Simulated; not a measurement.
Take LiNbO₃ (space group R3c, No. 161; a = 5.137 Å, c = 13.885 Å (hexagonal axes)) as the base.

Calculations: Kohn–Sham DFT with the r2SCAN functional, run with PAW and 500 eV plane waves, without spin-orbit coupling.

Base values:

| Property | Result |
|---|---|
| c/a ratio | 2.703 |
| Volume per atom | 10.58 Å³ |

Perturbation: Ta takes the place of Nb on all its sites, then cell and atoms are relaxed.

Tabulated Pauling electronegativity and covalent radius: Nb 1.60, 1.64 Å; Ta 1.50, 1.70 Å.

Problem. How does this affect the c/a ratio?

Solution. The c/a ratio shrinks by 0.016, from 2.703 to 2.687.

Problem. How does this affect the volume per atom?

Solution. The volume per atom decreases by 0.07 Å³, from 10.58 Å³ to 10.51 Å³.

Stability against distortions was not tested.
